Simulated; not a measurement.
Data:

```xyz
3
Lattice="3.5505 0.0000 0.0000 -1.7753 3.0748 0.0000 0.0000 0.0000 5.2058" Properties=species:S:1:pos:R:3 pbc="T T T"
Pt     0.0000     0.0000     0.0000
S      1.7753     1.0249     3.9799
S      0.0000     2.0499     1.2259
```

Method: r2SCAN+D4 with spin-orbit coupling, rigid bands (plane waves, PAW). How the cell was made: cell and atoms relaxed with r2SCAN+d4.

### Question
What conductivity effective mass do dilute holes have at 300 K?

### Answer
0.78 (x), 0.78 (y), 0.87 (z) mₑ.

### Question
Predict the electron conductivity mass (n e² τ/σ) at 300 K, by direction if it differs.

### Answer
0.38 (x), 0.38 (y), 0.43 (z) mₑ.

### Question
And the band gap?

### Answer
0.93 eV at this level; semilocal functionals usually fall short of the measured gap.

Rigid bands, one relaxation time for all states, no polarons. Geometry: cell and atoms relaxed with r2SCAN+D4.

Computed structure with no diffraction record at hand here (it may be known, metastable or hypothetical): PtS2 (P-3m1).
